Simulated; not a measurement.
We look at the strain energy of Ge, cell A over cell B. The value is E(A) − E(B), in meV per atom.

A: diamond-type Ge, strained so that its symmetry falls to Imma (not the high-pressure Imma phase), 4 atoms in the cell: lattice held at the given values, k-point mesh 6×8×7 on the run's own vectors.
```xyz
4
Lattice="5.5340 0.0000 0.0000 0.0000 3.9131 0.0000 0.0000 0.0000 4.0905" Properties=species:S:1:pos:R:3 pbc="T T T"
Ge    -0.0200     0.0000     0.0000
Ge     1.4035     1.9566     0.0000
Ge     2.7470     1.9566     2.0452
Ge     4.1705     3.9131     2.0452
```

B: Ge (diamond, Fd-3m), 2 atoms in the cell, k-point mesh 10×10×10 on the run's own vectors.
```
Ge
1.0
    0.00000     2.88099     2.88099
    2.88099     0.00000     2.88099
    2.88099     2.88099     0.00000
Ge
2
Cartesian
  2.88099   2.88099   2.88099
  4.32148   4.32148   4.32148
```

Computed with an electronic-structure code (plane waves, PAW), its PAW set soft_1, cutoff 420 eV, 500 eV for r2SCAN. The structures are at rest with PBE, within the held lattices; other levels are single points on them. HSE06 runs on coarser k-point meshes, mended by the PBE difference between the two meshes. Neutral cells; Fermi-Dirac smearing of at most 0.05 eV in the solids, energies taken to zero width. The lattices are those relaxed with PBE or held as stated, so at other levels the solids can be strained, which adds to the spread. A dispersion term (D3(BJ), or D4 for r2SCAN) was computed beside these levels and is taken off wherever the name lacks it. Space groups of crystals are read within 0.01 Å. No zero-point or thermal terms. The state moves with the level: A is free of partly filled levels with HSE06 but metallic or partly filled with PBE.

Levels: PBE, LDA, RPBE, r2SCAN, r2SCAN+D4, HSE06.

Say for each level which of the two is lower in energy at these fixed lattices.

Ge (diamond, Fd-3m) (B): PBE (38), RPBE (58), r2SCAN (6), HSE06 (10); strained Ge (A): LDA (-15); too close to call: r2SCAN+D4 (-1) (values in meV/atom; within 4 meV/atom of zero counts as too close to call). The levels shown span 73 meV/atom, from LDA (-15) to RPBE (58). They disagree on the sign because B is held at PBE's lattice, which is too large for LDA. LDA's negative value doesn't make strained Ge the stable form: diamond Ge relaxed with LDA itself would lie below A.

The program is a code for electronic structure.
